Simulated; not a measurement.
fcc Al (1 1 1) on wurtzite GaN (0 0 1), 1 Sb added to 3 surface sites at each interface (film strained to the substrate, faces as cut)

A periodic stack without vacuum, fcc Al (1 1 1) on wurtzite GaN (0 0 1), 1 Sb added to 3 surface sites at each interface (film strained to the substrate, faces as cut): substrate slab Ga18N18, film Al16Sb2, surface cells [[-1, 1], [-1, -2]] and [[0, -2], [2, 0]], film strained by -2.5 and -2.5 %, faces Ga/N and Al/Al as cut (like faces can put a slab off its formula). The GaN is cut through its closely spaced Ga–N double layers, so each outermost Ga or N keeps only one bond to the slab, where the usual polar faces keep three.

The start was prepared with a machine-learned potential, and the result is one local minimum, with the in-plane cell held and forces under 0.04 eV/Å; the film can end far from its bulk form.

Calculation: PBE (plane waves to 420 eV, PAW). Scalar-relativistic, without spin–orbit coupling; the runs are not spin-polarised. Its k-point mesh 6×6×1, Fermi–Dirac width 0.05 eV.

interface area: 26.9 Å²
period: 29.66 Å
gaps between the outermost planes at the two interfaces: 0.40 Å (N face to Al) and 1.66 Å (Ga face to the lone Sb; no Al is in contact with Ga there)
N–Sb contacts across the interfaces within 1.22 times the sum of covalent radii: 3, mean 1.99 Å
Al–N contacts across the interfaces within 1.22 times the sum of covalent radii: 3, mean 1.81 Å
Ga–Sb contacts across the interfaces within 1.22 times the sum of covalent radii: 2, mean 2.73 Å
estimate of the barrier: withheld, since the two interfaces are unlike
slope of the mean potential energy in the substrate: +6.5 MV/cm × e

```yaml
crystal:
  lattice:
    - [5.57194, 0.00105, 0.17117]
    - [-2.78653, 4.82718, -0.09686]
    - [1.84712, -1.94993, 29.73644]
  atoms:
    - { symbol: Ga, position: [0.00415, 0.24698, 0.03496] }
    - { symbol: Ga, position: [0.44073, 0.12088, 0.03498] }
    - { symbol: Ga, position: [0.70010, 0.68336, 0.03268] }
    - { symbol: Ga, position: [0.35282, 0.38994, 0.12382] }
    - { symbol: Ga, position: [0.68497, 0.05418, 0.12381] }
    - { symbol: Ga, position: [0.02130, 0.72085, 0.12102] }
    - { symbol: N, position: [0.02568, 0.37528, 0.10051] }
    - { symbol: N, position: [0.36273, 0.04939, 0.10055] }
    - { symbol: N, position: [0.69060, 0.71241, 0.10081] }
    - { symbol: N, position: [0.33379, 0.41638, 0.18967] }
    - { symbol: N, position: [0.66699, 0.08269, 0.18966] }
    - { symbol: N, position: [0.00143, 0.74884, 0.18808] }
    - { symbol: Ga, position: [0.99415, 0.42685, 0.21144] }
    - { symbol: Ga, position: [0.32596, 0.09030, 0.21142] }
    - { symbol: Ga, position: [0.66286, 0.75864, 0.21139] }
    - { symbol: Ga, position: [0.30211, 0.46186, 0.29975] }
    - { symbol: Ga, position: [0.63546, 0.12875, 0.29985] }
    - { symbol: Ga, position: [0.96863, 0.79551, 0.30012] }
    - { symbol: N, position: [0.97508, 0.45333, 0.27757] }
    - { symbol: N, position: [0.30792, 0.11871, 0.27756] }
    - { symbol: N, position: [0.64250, 0.78615, 0.27755] }
    - { symbol: N, position: [0.28291, 0.48894, 0.36586] }
    - { symbol: N, position: [0.61649, 0.15644, 0.36603] }
    - { symbol: N, position: [0.94931, 0.82293, 0.36622] }
    - { symbol: Ga, position: [0.94404, 0.49897, 0.38840] }
    - { symbol: Ga, position: [0.27667, 0.16574, 0.38846] }
    - { symbol: Ga, position: [0.60869, 0.83155, 0.38836] }
    - { symbol: Ga, position: [0.25164, 0.53985, 0.47767] }
    - { symbol: Ga, position: [0.58080, 0.19857, 0.47679] }
    - { symbol: Ga, position: [0.92022, 0.86758, 0.47677] }
    - { symbol: N, position: [0.92501, 0.52583, 0.45452] }
    - { symbol: N, position: [0.25749, 0.19378, 0.45465] }
    - { symbol: N, position: [0.58969, 0.85848, 0.45444] }
    - { symbol: N, position: [0.22384, 0.53604, 0.54396] }
    - { symbol: N, position: [0.59412, 0.24362, 0.54224] }
    - { symbol: N, position: [0.88495, 0.90390, 0.54211] }
    - { symbol: Al, position: [0.11227, 0.66715, 0.65305] }
    - { symbol: Al, position: [0.60468, 0.65084, 0.65793] }
    - { symbol: Al, position: [0.89508, 0.23146, 0.55733] }
    - { symbol: Al, position: [0.62703, 0.15947, 0.65660] }
    - { symbol: Al, position: [0.42655, 0.35047, 0.73339] }
    - { symbol: Al, position: [0.93958, 0.35759, 0.73364] }
    - { symbol: Al, position: [0.42865, 0.85211, 0.73585] }
    - { symbol: Al, position: [0.93588, 0.86103, 0.73246] }
    - { symbol: Al, position: [0.74137, 0.05198, 0.81338] }
    - { symbol: Al, position: [0.23618, 0.05202, 0.81349] }
    - { symbol: Al, position: [0.74000, 0.55296, 0.81134] }
    - { symbol: Al, position: [0.23984, 0.55624, 0.81816] }
    - { symbol: Al, position: [0.04294, 0.75569, 0.89522] }
    - { symbol: Al, position: [0.55612, 0.75613, 0.89731] }
    - { symbol: Al, position: [0.04628, 0.24771, 0.89614] }
    - { symbol: Al, position: [0.55007, 0.24898, 0.89038] }
    - { symbol: Sb, position: [0.56419, 0.57177, 0.56796] }
    - { symbol: Sb, position: [0.20286, 0.65832, 0.97674] }
```
